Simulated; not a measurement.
The reference is InP in the CsCl type structure (space group Pm-3m, No. 221; a = 3.3880 Å; a hypothetical phase, not in the database extracts checked; relaxed with 0.1 eV smearing). Axes: x, y, z lie along the cube axes.

All numbers come from an electronic-structure code, PBEsol, PAW, cutoff 420 eV, no SOC.

Strains are applied to the cell and any free atomic positions relax; under biaxial strain the out-of-plane vector relaxes too.

One change was made to it. Results:

| quantity | base | after |
|---|---|---|
| energy relative to the base (free energy F) | 0 meV/atom | 0.0 meV/atom |
| pressure (mean of the normal stresses, compression positive) | 0.0 GPa | -0.1 GPa |

Which of these changes matches the shifts?
A. biaxial strain +0.32 %, plane normal [001], relaxed out of plane
B. uniaxial strain ε_yy = +3.41 %
C. strain tensor (xx, yy, zz, yz, xz, xy) = (+1.45, −2.05, −1.25, +0.25, −1.00, −0.98) %
D. strain tensor (xx, yy, zz, yz, xz, xy) = (+0.98, −0.20, +1.74, −0.18, −0.68, +1.52) %
E. isotropic strain −5.19 %

A, biaxial strain +0.32 %, plane normal [001], relaxed out of plane. For comparison, the energy relative to the base in the other runs: strain tensor (xx, yy, zz, yz, xz, xy) = (+1.45, −2.05, −1.25, +0.25, −1.00, −0.98) % gives +3.0 meV/atom; uniaxial strain ε_yy = +3.41 % gives +5.5 meV/atom; isotropic strain −5.19 % gives +135 meV/atom; strain tensor (xx, yy, zz, yz, xz, xy) = (+0.98, −0.20, +1.74, −0.18, −0.68, +1.52) % gives +3.5 meV/atom.

No phonon test of stability was made. The final runs are not spin-polarised.
